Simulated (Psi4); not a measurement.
Psi4 1.11, HF/def2-svp, scf_type pk: B(Cl)(Me)2(OMe2) (CB(C)Cl.COC), 19 atoms. The geometry is a generated start, not checked to be a minimum at this level.

```json
{
 "task": "energy",
 "method": "scf",
 "basis": "def2-svp",
 "memory": "7 GB",
 "e_convergence": "1e-08",
 "d_convergence": "1e-07",
 "guess": "auto, which took SAD (default)",
 "diis_max_vecs": "10 (default)",
 "scf_initial_accelerator": "adiis (default)",
 "basis_functions": "162"
}
```

```xyz
19

B      0.1145     0.9032     0.3111
Cl     1.6202     1.8992    -0.0108
C     -0.2215     0.8634     1.8867
H     -1.1930     0.4282     2.1133
H     -0.2369     1.8755     2.2863
H      0.5337     0.3190     2.4508
C     -1.0877     1.2616    -0.6996
H     -2.0083     0.7307    -0.4599
H     -0.8477     1.0626    -1.7432
H     -1.3160     2.3235    -0.6363
C      1.3639    -0.8440    -1.2830
O      0.6677    -0.6831    -0.0565
C     -0.3227    -1.6825     0.1109
H      0.6783    -0.8477    -2.1348
H      2.0538    -0.0059    -1.3692
H      1.9200    -1.7838    -1.2559
H      0.1529    -2.6658     0.0860
H     -1.0815    -1.6260    -0.6752
H     -0.7897    -1.5281     1.0792
```
Charge 0, spin multiplicity 1.

The reference run uses exact four-centre integrals (scf_type = pk). One run each, on a shared machine, so no times are given.

Measured:

```tsv
setting	energy against the reference
scf_type = cd, cholesky_tolerance = 1e-06	+0.013 meV/atom
scf_type = cd, cholesky_tolerance = 1e-05	+0.0028 meV/atom
scf_type = cd, cholesky_tolerance = 0.001	+5.8 meV/atom
scf_type = cd, cholesky_tolerance = 0.01	+130 meV/atom
```

Question: Predict the row for scf_type = cd, cholesky_tolerance = 0.0001 (default).

Answer: energy against the reference: +0.17 meV/atom. Total energies are compared; such shifts often cancel in part in energy differences.
